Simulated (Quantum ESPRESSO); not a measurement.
Input and output of a self-consistent single point for the (110) slab of Nb (cut from a parent of space group no. 229; 3 atoms in the cell) (Quantum ESPRESSO).

Method of the run: PBE, GBRV 1.5 ultrasoft (PBE) pseudopotentials (plane waves; Quantum ESPRESSO).

The change in words: vacuum of 5 angstrom (first run: 14 Å). Reference geometry:
```
CELL_PARAMETERS angstrom
      1.65825     2.34512     0.00000
     -1.65825     2.34512     0.00000
      0.00000     0.00000    18.69019
ATOMIC_POSITIONS crystal
  Nb 0.00000 0.00000 0.37453
  Nb 0.50000 0.50000 0.50000
  Nb 0.00000 0.00000 0.62547
```

Reference input (self-consistent single point, DFT, PBE, plane waves, GBRV 1.5 ultrasoft (PBE) pseudopotentials): ecutwfc = 40 Ry; ecutrho = 320 Ry; occupations = smearing; smearing = fermi-dirac; degauss = 0.0073499 Ry; mixing_mode = local-TF; potentials = {Nb: nb_pbe_v1.uspp.F.UPF}; K_POINTS = automatic 9 9 1 0 0 0; conv_thr = 1e-11 Ry; mixing_beta = 0.2. This run's input differs from it in these lines:

```diff
@@ -12,3 +12,3 @@
    celldm(2) = 1.414213505515
-   celldm(3) = 5.635517604315
+   celldm(3) = 2.921812775469
    nat = 3
@@ -29,5 +29,5 @@
 ATOMIC_POSITIONS {crystal}
-Nb    0.0000000000    0.0000000000    0.3745280000
+Nb    0.0000000000    0.0000000000    0.2579930000
 Nb    0.5000000000   -0.5000000000    0.5000000000
-Nb    1.0000000000    0.0000000000    0.6254720000
+Nb    1.0000000000    0.0000000000    0.7420070000
 K_POINTS {automatic}
```

Output (repeated stretches shortened):

```
     Self-consistent Calculation

     iteration #  1     ecut=    40.00 Ry     beta= 0.20

     total energy              =    -353.78091360 Ry
     estimated scf accuracy    <       1.39114386 Ry

     iteration #  2     ecut=    40.00 Ry     beta= 0.20

     total energy              =    -353.56361935 Ry
     estimated scf accuracy    <       0.93759036 Ry

     iteration #  3     ecut=    40.00 Ry     beta= 0.20

     total energy              =    -353.64999000 Ry
     estimated scf accuracy    <       0.17705374 Ry

   [... 16 blocks of this kind left out ...]

     iteration # 20     ecut=    40.00 Ry     beta= 0.20

     total energy              =    -353.66344148 Ry
     estimated scf accuracy    <          3.8E-10 Ry

     iteration # 21     ecut=    40.00 Ry     beta= 0.20
     End of self-consistent calculation

     the Fermi energy is    12.0120 ev

!    total energy              =    -353.66344148 Ry
     estimated scf accuracy    <          7.3E-12 Ry
     smearing contrib. (-TS)   =      -0.01002659 Ry
     internal energy E=F+TS    =    -353.65341490 Ry

     convergence has been achieved in  21 iterations

     Forces acting on atoms (cartesian axes, Ry/au):

     atom    1 type  1   force =     0.00000000    0.00000000    0.00565532
     atom    2 type  1   force =     0.00000000    0.00000000    0.00000000
     atom    3 type  1   force =     0.00000000    0.00000000   -0.00565532

     Total force =     0.007998     Total SCF correction =     0.000011

          total   stress  (Ry/bohr**3)                   (kbar)     P=      -82.26
  -0.00052493  -0.00000000   0.00000000          -77.22       -0.00        0.00
   0.00000000  -0.00071133   0.00000000            0.00     -104.64        0.00
   0.00000000   0.00000000  -0.00044127            0.00        0.00      -64.91

   JOB DONE.
```

The run converged in 21 iterations. Against the reference run the free energy drops by 66.5 meV/atom and the largest force goes from 0.400 to 0.145 eV/Å.

The starting cell has typed, rounded lattice constants, without a prior relaxation at this level. The slab is cut from that crystal, and its faces are unrelaxed. Its lattice was rescaled by up to half a per cent. Spin polarisation is off.

Cost on one core of a shared machine: roughly 60 s.
